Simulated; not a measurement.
Start from BaTe in the rock salt structure (space group Fm-3m, No. 225; a = 7.064 Å). Axes: x, y, z lie along the cube axes.

Method: PBE, spin-orbit coupling left out.

The change: the cell is compressed by 1.50 % along z with no lateral relaxation; the atoms relax in the strained cell.

Predict the stress tensor and what it implies for the stiffness.

Stress of the strained cell less that of the base (GPa, compression positive):
```
   0.15    0.00    0.00
   0.00    0.15    0.00
   0.00    0.00    1.11
```

Then −Δσ_ii/ε with ε = -0.0150 gives secant stiffness values (nonlinear terms included at this strain): C33 ≈ 74 GPa.

Stability against distortions was not tested.
